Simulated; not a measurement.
Consider the strain energy of Ge, cell A over cell B. The value is E(A) − E(B), in meV per atom.

A: Ge (diamond structure strained to Imma symmetry, not the high-pressure Imma phase), 4 atoms in the cell: lattice held at the given values, k-point mesh 5×7×8 on the run's own vectors.
```xyz
4
Lattice="5.7635 0.0000 0.0000 0.0000 4.0754 0.0000 0.0000 0.0000 3.9276" Properties=species:S:1:pos:R:3 pbc="T T T"
Ge     0.0160     0.0000     0.0000
Ge     1.4249     2.0377     0.0000
Ge     2.8978     2.0377     1.9638
Ge     4.3066     4.0754     1.9638
```

B: Ge (diamond, Fd-3m), 2 atoms in the cell, k-point mesh 10×10×10 on the run's own vectors.
```yaml
crystal:
  lattice:
    - [0.00000, 2.87995, 2.87995]
    - [2.87995, 0.00000, 2.87995]
    - [2.87995, 2.87995, 0.00000]
  atoms:
    - { symbol: Ge, position: [0.50000, 0.50000, 0.50000] }
    - { symbol: Ge, position: [0.75000, 0.75000, 0.75000] }
```

All numbers come from an electronic-structure code, plane waves with PAW, the program's default PAW set, cutoff 420 eV, 500 eV for r2SCAN. The structures are at rest with PBE, within the held lattices; other levels are single points on them. HSE06 runs on coarser k-point meshes, mended by the PBE difference between the two meshes. Neutral cells; Fermi-Dirac smearing of at most 0.05 eV in the solids, energies taken to zero width. The lattices are those relaxed with PBE or held as stated, so with r2SCAN and HSE06, which favour a shorter lattice constant than PBE, B is itself stretched. Their values are thus not strain energies from their own equilibrium, and much of the spread comes from this. A dispersion term (D3(BJ), or D4 for r2SCAN) was computed beside these levels and is taken off wherever the name lacks it. No zero-point or thermal terms. The state moves with the level: A is free of partly filled levels with HSE06 but metallic or partly filled with PBE.

Problem. What value does PBE give?

Solution. 14 meV/atom for A less B, so Ge (diamond, Fd-3m) (B) lies lower.

Problem. List the value at the remaining levels and say how far they part.

Solution. 
| Level | value (meV/atom) | less PBE |
|---|---|---|
| r2SCAN | 0 | -14 |
| HSE06 | 4 | -10 |

The levels span 14 meV/atom, from r2SCAN (0) to PBE (14).
